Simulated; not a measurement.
Starting geometry of a relaxation of a model of amorphous Sn₁₂Sb₂₄Te₁₂, as a machine-learned potential (CHGNet) left it. It is a model cell: composition and starting density were chosen by hand, and all elements were melted together.

```xyz
48
Lattice="11.6731 0.0000 0.0000 0.0000 11.6731 0.0000 0.0000 0.0000 11.6731" Properties=species:S:1:pos:R:3 pbc="T T T"
Sn     8.1408     1.0717     1.7800
Sn     3.0115     2.1027     2.8477
Sn     9.3923     9.3892     4.4822
Sn     5.1848     7.3067     0.4781
Sn     8.1080     6.6380     9.4846
Sn     1.0922     6.7002    10.5877
Sn     0.5642     4.3922     5.1768
Sn     3.5744     2.2884     9.8855
Sn     2.6130    10.8306     5.3277
Sn    11.5134     0.3916     8.7137
Sn    10.9055    10.2767     0.5912
Sn     4.5036     4.4236     6.3131
Sb     9.6746     3.3064     7.1964
Sb     2.6612     5.1268     2.5658
Sb     8.2215     3.8258     4.6528
Sb     4.2428    10.5730     8.6321
Sb     6.7685    10.8893    10.1575
Sb     8.4741     6.1315     6.5148
Sb     0.2689     4.4163     8.7065
Sb    10.4621     0.7407     5.9097
Sb    10.4328     6.1349     1.5621
Sb     6.0144     7.7322     6.0230
Sb    11.2570     3.4492    11.4860
Sb     3.4738     4.9289    11.3894
Sb     5.6383     1.3863     0.1863
Sb     1.0413     7.6453     2.8561
Sb     3.5901     7.6572     4.4022
Sb     8.0026     7.3956     2.5688
Sb     7.9562     9.8143     0.9670
Sb     6.2398     0.6422     7.2735
Sb     2.8151     5.9780     8.3124
Sb     6.7257     1.0639     4.3880
Sb     5.3023    10.1038     4.0596
Sb     3.9531    11.1962     1.6635
Sb    10.6026     3.4635     2.8407
Sb     5.2357     7.7308     8.8528
Te     2.4714     2.1291     5.8146
Te    11.1765     7.1231     5.5313
Te     2.6276     8.8609     0.4074
Te     1.2990     1.0151    11.3402
Te     5.3953     3.9341     3.4855
Te     6.0427     3.3109     8.5265
Te     7.5347     5.3536     0.3922
Te    11.6286    11.0656     3.4429
Te     1.5112     9.8000     7.8109
Te    10.3927     8.3846    10.0453
Te     9.3133     1.3658    10.6850
Te     8.7348    10.4489     7.1991
```

Level of theory: PBE-D3(BJ), scalar-relativistic without spin-orbit coupling, PAW (unnamed code default set, large-core Te) (plane waves to 420 eV). Sampling: one k-point at (1/4, 1/4, 1/4); Fermi-Dirac width 0.05 eV; no spin polarisation. The cell may change its volume and shape.

Neighbours within Sn-Sn 3.34 Å, Sn-Sb 3.44 Å, Sn-Te 3.42 Å, Sb-Sb 3.34 Å, Sb-Te 3.40 Å, Te-Te 3.31 Å count as bonded.

### Question
What does the relaxation do?

### Answer
The energy falls by 190 meV/atom in 40 steps, and the largest force component goes from 0.82 to 0.021 eV/Å. Self-consistency was reached. The volume changes by -10.7 %, to 1420.7 Å³ (the energy change holds a step of up to some meV/atom where a fresh plane-wave basis is taken at the new cell). Stress components of up to 0.0 GPa stay. Mean coordination at one set of cut-offs (metal atoms count anions alone where O, N, F or Cl are present): Sn 4.17 to 5.83, Sb 4.62 to 5.50, Te 3.75 to 4.67.

### Question
Which 12 atoms move most, and how (Å, apart from the cell's own change and a common shift)?

### Answer

```tsv
atom	dx	dy	dz
Sb18	0.94	0.36	1.97
Sn11	-0.67	1.68	0.15
Te43	0.74	-1.62	-0.09
Sn5	-1.00	-1.04	0.56
Sb32	-0.48	1.28	-0.05
Te46	-0.38	0.54	1.20
Sb23	1.31	0.38	-0.01
Sb27	0.63	0.38	1.11
Sb22	0.95	-0.82	0.38
Te41	-0.50	-0.10	-1.19
Sb19	0.78	-0.95	-0.23
Sb14	0.09	0.80	0.85
```
